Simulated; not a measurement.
```yaml
crystal:
  lattice:
    - [4.71039, 0.00000, 0.00000]
    - [0.00000, 6.65201, 0.00000]
    - [0.00000, 0.00000, 42.05189]
  atoms:
    - { symbol: Sn, position: [0.00000, 0.00338, 0.00000] }
    - { symbol: Sn, position: [0.50000, 0.24517, 0.00000] }
    - { symbol: Cd, position: [0.50000, 0.47921, 0.05492] }
    - { symbol: Te, position: [0.00000, 0.74455, 0.05609] }
    - { symbol: Cd, position: [0.00000, 0.00669, 0.11163] }
    - { symbol: Te, position: [0.50000, 0.25272, 0.11322] }
    - { symbol: Cd, position: [0.50000, 0.50385, 0.16847] }
    - { symbol: Te, position: [0.00000, 0.75162, 0.16701] }
    - { symbol: Cd, position: [0.00000, 0.00237, 0.22265] }
    - { symbol: Te, position: [0.50000, 0.25024, 0.22347] }
    - { symbol: Cd, position: [0.50000, 0.50262, 0.27876] }
    - { symbol: Te, position: [0.00000, 0.75063, 0.27821] }
    - { symbol: Cd, position: [0.00000, 0.00192, 0.33370] }
    - { symbol: Te, position: [0.50000, 0.24992, 0.33398] }
    - { symbol: Cd, position: [0.50000, 0.50205, 0.38933] }
    - { symbol: Te, position: [0.00000, 0.75005, 0.38915] }
    - { symbol: Cd, position: [0.00000, 0.00172, 0.44458] }
    - { symbol: Te, position: [0.50000, 0.24973, 0.44464] }
    - { symbol: Cd, position: [0.50000, 0.50185, 0.50000] }
    - { symbol: Te, position: [0.00000, 0.74985, 0.50000] }
    - { symbol: Cd, position: [0.00000, 0.00172, 0.55542] }
    - { symbol: Te, position: [0.50000, 0.24973, 0.55536] }
    - { symbol: Cd, position: [0.50000, 0.50205, 0.61067] }
    - { symbol: Te, position: [0.00000, 0.75005, 0.61085] }
    - { symbol: Cd, position: [0.00000, 0.00192, 0.66630] }
    - { symbol: Te, position: [0.50000, 0.24992, 0.66602] }
    - { symbol: Cd, position: [0.50000, 0.50262, 0.72124] }
    - { symbol: Te, position: [0.00000, 0.75063, 0.72179] }
    - { symbol: Cd, position: [0.00000, 0.00237, 0.77735] }
    - { symbol: Te, position: [0.50000, 0.25024, 0.77653] }
    - { symbol: Cd, position: [0.50000, 0.50385, 0.83153] }
    - { symbol: Te, position: [0.00000, 0.75162, 0.83299] }
    - { symbol: Cd, position: [0.00000, 0.00669, 0.88837] }
    - { symbol: Te, position: [0.50000, 0.25272, 0.88678] }
    - { symbol: Cd, position: [0.50000, 0.47921, 0.94508] }
    - { symbol: Te, position: [0.00000, 0.74455, 0.94391] }
```

The numbers are results of PBE (plane waves to 420 eV, PAW), not measurements. Spin–orbit coupling is left out; with elements this heavy it can move edges by tenths of an eV. Its k-point mesh 7×5×1, Fermi–Dirac width 0.01 eV.

Task: This cell holds two materials in layers. Name them, and give its gap.

Result: A (110) superlattice of 1 layers of Sn and 17 of CdTe (Sn in the diamond type, CdTe in the zinc blende type), in-plane lattice that of Sn; the cell holds Sn2Cd17Te17; the substrate's cell, relaxed on its own mesh, departs from cubic by 0.1 %.
- strain of bulk CdTe held on this lattice, in plane and along the normal = +0.66 and +0.52 %, then -0.49 %
- PBE gap of the superlattice over the mesh and listed points off it = 0.22 eV
